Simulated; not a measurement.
Starting structure for the (210) surface of zinc-blende ZnSe in its 1x1 cell (cut with top plane Zn, bottom plane Zn), relaxed from an ideal cut (the real face may reconstruct), outermost plane spacing 0.64 Å in the ideal cut (one of several cuts of this face), with 1 Zn a cell over the bulk's ratio.

```yaml
crystal:
  lattice:
    - [5.73451, 0.00000, 0.00000]
    - [-2.86725, 6.41137, 0.00000]
    - [0.00000, 0.00000, 28.00000]
  atoms:
    - { symbol: Zn, position: [0.30000, 0.60000, 0.29392] }
    - { symbol: Se, position: [0.70000, 0.90000, 0.31682] }
    - { symbol: Zn, position: [0.60000, 0.20000, 0.33972] }
    - { symbol: Se, position: [0.00000, 0.50000, 0.36261] }
    - { symbol: Zn, position: [0.90000, 0.80000, 0.38551] }
    - { symbol: Se, position: [0.30000, 0.10000, 0.40841] }
    - { symbol: Zn, position: [0.20000, 0.40000, 0.43131] }
    - { symbol: Se, position: [0.60000, 0.70000, 0.45420] }
    - { symbol: Zn, position: [0.50000, 0.00000, 0.47710] }
    - { symbol: Se, position: [0.90000, 0.30000, 0.50000] }
    - { symbol: Zn, position: [0.80000, 0.60000, 0.52290] }
    - { symbol: Se, position: [0.20000, 0.90000, 0.54580] }
    - { symbol: Zn, position: [0.10000, 0.20000, 0.56869] }
    - { symbol: Se, position: [0.50000, 0.50000, 0.59159] }
    - { symbol: Zn, position: [0.40000, 0.80000, 0.61449] }
    - { symbol: Se, position: [0.80000, 0.10000, 0.63739] }
    - { symbol: Zn, position: [0.70000, 0.40000, 0.66028] }
    - { symbol: Se, position: [0.10000, 0.70000, 0.68318] }
    - { symbol: Zn, position: [0.00000, 0.00000, 0.70608] }
```

Level of theory: PBE (plane waves to 420 eV, PAW).

Set-up: 19 atoms, Se9Zn10, 11.5 Å thick at the start; mesh 5x4x1; 0.025 eV smearing; dipole correction on; all atoms relaxed; no symmetry held; no spin (no spin-polarised run to compare, though such a face may carry moments), no spin-orbit, no U.

**Question.** Which atoms move most when this structure relaxes, how far, and what energy is gained?

**Answer.** the energy falls by 1.27 eV; Se ended outermost. Moves over a fifth of the largest (Å, atoms counted from 1):

```tsv
atom	Δx	Δy	Δz
Zn1	0.80	-0.21	1.00
Zn19	0.80	0.21	-1.01
Zn3	0.02	-0.15	0.24
Zn17	0.02	0.15	-0.24
Se2	0.01	0.16	-0.22
Se18	0.01	-0.16	0.22
```

Path of the relaxation:

```
step  E − E_final (eV)
----  ----------------
1                1.271
3                0.353
4                0.274
6                0.174
7                0.102
9                0.006
11               0.002
13               0.000
```
